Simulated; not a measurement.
# C49 TiSi2 (0 1 0) on Si0.75Ge0.25, ordered (0 0 1), P on 4 of 4 substrate sites at each interface (film strained to the substrate, started from cuts of the bulks and a machine-learned relaxation; slabs Ge8Si28P8 and Ti20Si40, which can lie off the formulas)

A periodic stack without vacuum, C49 TiSi2 (0 1 0) on Si0.75Ge0.25, ordered (0 0 1), P on 4 of 4 substrate sites at each interface (film strained to the substrate, started from cuts of the bulks and a machine-learned relaxation; slabs Ge8Si28P8 and Ti20Si40, which can lie off the formulas): substrate slab Ge8Si28P8, film Ti20Si40, surface cells [[-1, 1], [-1, -1]] and [[1, 2], [-2, 1]], film strained by -2.2 and -1.4 %, outermost planes GeSi/GeSi and Si/Si as cut, which need not be the usual terminations and can put a slab off its formula.

The start was prepared with a machine-learned potential, and the result is one local minimum, with the in-plane cell held and forces under 0.04 eV/Å; the film can end far from its bulk form.

Method: PBE (plane waves to 420 eV, PAW). No spin–orbit coupling; the runs are not spin-polarised; PBE gaps are too small against experiment. Its k-point mesh 4×4×1, Fermi–Dirac width 0.05 eV.

- interface area: 61.2 Å²
- period: 29.19 Å
- heights between the nearest atoms of the two slabs at the two interfaces: 0.80 and 0.63 Å
- P–Si contacts across the interfaces within 1.22 times the sum of covalent radii: 12, mean 2.29 Å
- P–Ti contacts across the interfaces within 1.22 times the sum of covalent radii: 11, mean 2.65 Å
- Si–Si contacts across the interfaces within 1.22 times the sum of covalent radii: 2, mean 2.44 Å
- Si–Ti contacts across the interfaces within 1.22 times the sum of covalent radii: 1, mean 3.29 Å
- estimate of the barrier: withheld, since the Fermi level falls at or inside a band of the host, which a slab this thin can't settle

```xyz
104
Lattice="7.8229 0.0015 -0.1509 0.0011 7.8235 0.1249 -0.8892 2.1019 29.2454" Properties=species:S:1:pos:R:3 pbc="T T T"
Ge     3.8065     4.2356     3.7392
Ge    -0.1473     8.2195     3.7109
Si     3.7628     8.2130     3.5540
Si    -0.1239     4.3523     3.7134
P      5.9314     2.5524     0.8922
P      2.2558     5.4274     0.5148
P      1.8829     2.3860     1.0460
P      5.3598     6.3332     1.0787
Si     5.7082     8.3315     2.1577
Si     1.8478     4.2199     2.3742
Si     1.7535     8.2307     2.2263
Si     5.7094     4.3830     2.3013
Ge     3.8627     4.1965     9.1532
Ge    -0.0331     8.1041     9.2962
Si     3.9080     8.1174     9.1874
Si     0.0041     4.2408     9.1781
Si     3.7639     2.2073     4.9924
Si    -0.1140     6.2515     5.1117
Si     3.8563     6.2929     4.9859
Si    -0.0808     2.3519     5.0155
Ge     5.7954     2.2797     6.3149
Ge     1.9094     6.2583     6.4287
Si     1.8589     2.2895     6.3870
Si     5.7916     6.2119     6.3551
Si     5.8121     8.0965     7.7781
Si     1.8963     4.2275     7.7522
Si     1.9233     8.1836     7.8832
Si     5.8278     4.2660     7.7230
P      3.3285     3.5295    14.8764
P     -0.4914     7.2913    14.9779
P      4.1343     8.3537    14.3942
P      0.1946     3.9207    14.4351
Si     3.9038     2.1712    10.4993
Si     0.0412     6.1085    10.6623
Si     3.8945     6.1777    10.5497
Si     0.0092     2.2866    10.5087
Ge     5.9300     2.3017    11.8545
Ge     2.0231     6.2587    12.1152
Si     1.9435     2.1006    11.8341
Si     5.8850     6.0899    11.8104
Si     5.9586     8.0126    13.1386
Si     2.0078     4.0480    13.1074
Si     1.9860     8.2093    13.6666
Si     6.0087     4.2581    13.3149
Ti     3.0907     8.5779    27.9467
Ti     6.2091     2.2889    27.6174
Ti     1.5065     3.8801    27.7751
Ti     4.6622     5.4094    27.7044
Ti    -0.0858     7.0006    27.7854
Ti     3.7600     3.1459    23.6975
Ti     6.8949     4.7183    23.6263
Ti     2.2048     6.2950    23.7873
Ti     5.3230     7.8467    23.7293
Ti     0.6431     1.5945    23.7116
Si     2.9711     8.6416    23.1923
Si     6.1010     2.3773    23.0419
Si     1.4131     3.9523    23.1544
Si     4.5315     5.5082    23.1104
Si    -0.1587     7.0792    23.2397
Si     3.8730     3.1100    28.3217
Si     6.9525     4.5897    28.7786
Si     2.3114     6.1646    28.2571
Si     5.4762     7.7610    28.4495
Si     0.6054     9.5461    29.1738
Si     2.2479     2.3259    25.7808
Si     5.3855     3.9038    25.6977
Si     0.6623     5.4631    25.8164
Si     3.8049     7.0489    25.8029
Si     6.9400     8.6081    25.7415
Si     4.5926     9.3855    25.8234
Si    -0.0916     3.1181    25.8064
Si     3.0258     4.6770    25.7481
Si     6.1500     6.2453    25.7009
Si     1.4516     7.8247    25.8706
Ti     2.1508     2.4113    20.8641
Ti     5.2753     3.9721    20.8681
Ti     0.5911     5.5521    20.9826
Ti     3.6972     7.1186    20.9257
Ti     6.8416     8.6801    20.8760
Ti     4.3705     1.7138    16.6945
Ti    -0.2976     3.2836    16.9462
Ti     2.8799     4.8365    16.9486
Ti     6.0097     6.3796    16.9343
Ti     1.3081     7.9114    16.8720
Si     1.9406     2.4648    16.2499
Si     5.3159     4.2314    15.6460
Si     0.5161     5.5204    16.0539
Si     3.6827     7.1128    16.1642
Si     6.7263     8.7939    16.3825
Si     4.5053     1.6207    21.4289
Si    -0.1829     3.1860    21.5472
Si     2.9420     4.7497    21.4987
Si     6.0677     6.3266    21.4709
Si     1.3692     7.8900    21.5956
Si     2.8927     8.7132    18.9044
Si     5.9912     2.4525    18.7525
Si     1.3154     4.0268    18.9053
Si     4.4625     5.5740    18.8812
Si    -0.2314     7.1345    18.9745
Si     3.6659     3.2441    18.8186
Si     6.8011     4.7893    18.8217
Si     2.1080     6.3707    18.9140
Si     5.2309     7.9229    18.8771
Si     0.5351     1.6677    18.8693
```
